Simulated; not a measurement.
Start of a relaxation of rock salt TiN, (001) cell, strained to ScN +3.0% (held in plane at the lattice of ScN strained by +3 %):

```
CELL_PARAMETERS angstrom
      3.28579     0.00000     0.00000
      0.00000     3.28579     0.00000
      0.00000     0.00000     3.95848
ATOMIC_POSITIONS crystal
  Ti 0.00000 0.00000 0.00000
  N  0.50000 0.50000 0.00000
  Ti 0.50000 0.50000 0.50000
  N  0.00000 0.00000 0.50000
```

Method: PBE (plane waves to 420 eV, PAW). No spin–orbit coupling; the runs are not spin-polarised. Its k-point mesh 11×11×9, Fermi–Dirac width 0.05 eV.

Held fixed: cell quantities a, b, angles; free forces relaxed under 0.01 eV/Å.

Problem. What does it relax into, and how much energy is released?

Solution. The energy falls by 0.126 eV, and the end has space group I4/mmm, which the start had and the run cannot lower.

```
CELL_PARAMETERS angstrom
      3.28579     0.00000     0.00000
      0.00000     3.28579     0.00000
      0.00000     0.00000     4.09910
ATOMIC_POSITIONS crystal
  Ti 0.00000 0.00000 0.00000
  N  0.50000 0.50000 0.00000
  Ti 0.50000 0.50000 0.50000
  N  0.00000 0.00000 0.50000
```
